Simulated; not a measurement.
V_Cu in fcc Cu (start: the Cu site; 32-site cell, 6×6×6 shifted sampling), charge 0. Level of theory: PBE, PAW (plane waves to 420 eV).

```yaml
total_energy_of_the_defect_cell: -205379.3155 eV
total_energy_of_the_perfect_cell: -212005.5982 eV
"μ(Cu) in fcc Cu, atoms added −1": -6625.1754 eV
"Δμ(Cu), host crystal and elements as references": 0.000 eV
```

**Question.** Work out the formation energy.

**Answer.** E_f = E(defect) − E(perfect) − Σ n μ = 6626.283 − (6625.175) = 1.11 eV.
